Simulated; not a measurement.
## How far PBE and r2SCAN part for InAs, biaxial strain +2.26 %, plane normal [001], relaxed out of plane

Consider InAs in the zinc blende structure (space group F-43m, No. 216; a = 6.186 Å). Axes: x, y, z lie along the cube axes.

(Cell as relaxed with PBE.)

Levels (PAW): PBE (420 eV, spin-orbit coupling left out); r2SCAN (500 eV, without spin-orbit coupling).

Each level relaxes its own structure.

| base | PBE | r2SCAN |
|---|---|---|
| volume per atom | 29.59 Å³ | 28.50 Å³ |
| lattice parameter a | 6.186 Å | 6.109 Å |
| band gap | zero | 0.08 eV |

Modification: tensile biaxial strain of 2.26 % in the plane normal to [001], as in epitaxy on a mismatched substrate; the out-of-plane cell vector and the atoms relax.

| quantity | PBE | r2SCAN |
|---|---|---|
| energy relative to the base (free energy F) | +6.1 meV/atom | +6.7 meV/atom |
| volume per atom | 30.19 Å³ | 29.06 Å³ |
| pressure (mean of the normal stresses, compression positive) | -1.0 GPa | -1.1 GPa |

PBE's energy relative to the base lies 0.6 meV/atom below r2SCAN's; PBE's volume per atom lies 1.136 Å³ above r2SCAN's (3.9 %). Neither level is exact; r2SCAN is the comparison here, not a measurement.

Stability against distortions was not tested. The final runs are not spin-polarised. The zero or small gap of InAs can change with the level of theory.
